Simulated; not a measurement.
Surface energy of the (21-32) surface of hcp Ru in its 1x1 cell, outermost plane spacing 0.27 Å in the ideal cut (one of several cuts of this face), worked from total energies, which count from the potentials' own zero.

All values below come from PBEsol, at the PBE geometry (plane waves to 420 eV, PAW).

Slab: 26 atoms, 10.1 Å thick at the start (thin: gaps and levels are the slab's own); k 8x6x1, smearing 0.1 eV, dipole-corrected; single point; on the structure that PBE left under its start's symmetry; no spin, no spin-orbit, no U.

| quantity | value |
|---|---|
| slab, Ru26 | -151213.1766 eV |
| bulk cell, Ru2, on the slab's in-plane mesh | -11632.9784 eV |
| area of one face | 33.467 Å² |

Problem. What surface energy follows, as the mean over the slab's two faces?

Solution. the slab holds N = 13 bulk cells, so E(slab) − N·E(bulk) = 15.543 eV. Divided by 2A = 66.93 Å² this is 232.2 meV/Å², and with 1 eV/Å² = 16.02 J/m², γ = 3.72 J/m².
